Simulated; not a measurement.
# ZnGeP2: pressure series

Start from ZnGeP$_{2}$ in the chalcopyrite structure (space group I-42d, No. 122; a = 5.424 Å, c = 10.709 Å).

Cell and atoms are relaxed at each pressure.

Levels (PAW): PBEsol (420 eV, without spin-orbit coupling); HSE06 (420 eV, without spin-orbit coupling).

Band gaps by level, all at the geometries relaxed with PBEsol:

```json
[
 {"case": "base", "PBEsol": "1.07 eV", "HSE06": "1.85 eV"},
 {"case": "pressure 0.9 GPa", "PBEsol": "1.05 eV", "HSE06": "___"},
 {"case": "pressure 2.1 GPa", "PBEsol": "1.03 eV", "HSE06": "1.81 eV"},
 {"case": "pressure 4.5 GPa", "PBEsol": "0.99 eV", "HSE06": "1.77 eV"},
 {"case": "pressure 9 GPa", "PBEsol": "0.92 eV", "HSE06": "___"},
 {"case": "pressure 15 GPa", "PBEsol": "0.83 eV", "HSE06": "1.60 eV"},
 {"case": "pressure 22.5 GPa", "PBEsol": "0.72 eV", "HSE06": "1.49 eV"},
 {"case": "pressure 30 GPa", "PBEsol": "0.63 eV", "HSE06": "1.38 eV"}
]
```

Problem. Some entries are withheld; estimate them.

Solution. 
- pressure 0.9 GPa, HSE06: 1.83 eV
- pressure 9 GPa, HSE06: 1.69 eV

Single points use the geometry relaxed with PBEsol. HSE06 gaps are upper bounds (no full band path). Load acts through the strain it causes; cell and atoms are relaxed under it. No phonon test of stability was made. Competing high-pressure phases were not computed.
